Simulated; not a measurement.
DFT, PBE0, plane waves, its norm-conserving files: diamond-structure Si, atoms displaced (Si64), 64 atoms. Basis and mesh were picked for this test and aren't claimed converged.

| Item | Result |
|---|---|
| cell | 10.86, 10.86, 10.86 Å; 90, 90, 90° |
| distance to the nearest atom | 2.25 to 2.37 Å |
| task | single point |
| k mesh | 1×1×1 |
| hamiltonian.xc | pbe0 |
| kind of files | nc |
| table of files | dft |
| scf.occupations.method | fixed |
| scf.eigensolver.gamma_real | false |
| output.forces | true |
| memory maximum (--max-ram) | 200GiB |
| accuracy | medium (default) |
| basis.precision | auto (default) |
| basis.xc_grid | 2 (default) |
| scf.eigensolver.kind | auto (default) |
| scf.mixing.algorithm | auto (default) |
| scf.mixing.preconditioner | auto (default) |
| scf.convergence.dr2_threshold | 1e-07 (default) |
| scf.lower_state_search | light (default) |
| k-points after symmetry | 1 |
| bands at the start | 192 |
| electrons | 256 |
| plane waves at Γ | 31463 |
| cutoff (eV) | 489.805 |
| FFT grid | 80×80×80 |
| symmetry operations | 1 |

Machine: one whole node, Arm Neoverse V2, 96 cores on 1 socket, no SMT, 1 L3 cache group.

Run on 88 threads, it takes 14 s from launch to exit:

```bash
OMP_NUM_THREADS=88 DFT_TIMINGS=1 dft run --backend cpu --threads 88 --max-ram 200GiB --events-out run.ndjson --runs-dir run.runs --progress --plain run.yaml
```

From its output:

```
precision: basis.precision auto
Crystal: 64 atoms, lattice volume = 1281.532 Å³
Basis set: ecut = 489.804952 eV, 31463 PW (Γ), exchange–correlation on 160×160×160 points (8 copies of the dense FFT grid, shifted against one another)
Bands: 192, of which v1, the nominal top of the filled ones, is band 128 counted from 1 (127 counted from 0)
Symmetry: 1 space group operations
k-points: 1
Initial density: superposition of atomic densities (chi_scale 0.1, normalization cell)
Initial wavefunctions: pseudopotential atomic-orbital guess
Eigensolver: davidson (1 slots)
Memory: 6.19 GiB modelled of 181.82 GiB budget (scf loop, 3 %)
Memory: 3.06 GiB modelled of 181.82 GiB budget (cold-start seed, 2 %)
preconditioner: auto → none
Initial density: handed on by an earlier stage of this run
Initial wavefunctions: those handed on with the density
Memory: 7.61 GiB modelled of 181.82 GiB budget (hybrid cycle, 4 %)
Memory: 6.93 GiB modelled of 181.82 GiB budget (exchange build, 4 %)
Memory: 7.42 GiB modelled of 181.82 GiB budget (energy derivatives, 4 %)
Memory: 8.03 GiB modelled of 181.82 GiB budget (hybrid band-table solve, 4 %)
...
── phase timings ───────────────────────
phase                  total
diag                 10.766s
ace_build             1.064s
published_bands       0.484s
exx_symmetrize        0.165s
density               0.165s
potential             0.080s
complement_search     0.054s
forces                0.053s
mixing                0.043s
xc_out                0.036s
energy                0.006s
energy_assemble       0.004s
fermi                 0.000s
hubbard               0.000s
exx_invariance        0.000s
efg                   0.000s
work_function         0.000s
charged_cell          0.000s
Σ                    12.923s
```

Each time is the median wall time of two to five repeats, run one at a time on the otherwise empty machine; start-up is included. Unless noted, each process is bound to its own block of adjacent cores. Build: release build for Arm (Neoverse V2), one process with threads. Other compilers and libraries give other times. Scratch files lie in a memory file system.

Question: What holds this run back, and which change relieves it on the same cores with the result kept within 1.0 meV/atom in energy, 10 meV/Å in forces (largest component)?

Answer: The largest part is band solves (diag), 80 % of the time. The iterations made 14892 applications of H to a band, on 1 k-point in 1 slot. One change that relieves it (others may too): going from scf.eigensolver.gamma_real = false to scf.eigensolver.gamma_real = not set, the fastest of the measured ones that keep the result: 14 s to 5.8 s (2.3× as fast). The largest move is in band solves (diag): 11 s to 4.5 s. The band solves carry the change: the iterations make 14892 against 15375 applications of H to a band, at 0.72 against 0.29 ms of diag time each (storage of orbitals complex to gamma_real). These two results differ by: energy under 0.001 meV/atom, forces (largest component) 0.061 meV/Å. Others tried: scf.eigensolver.mixed_precision = true, scf.eigensolver.gamma_real = not set (6.9 s).

Keys are those of the program.
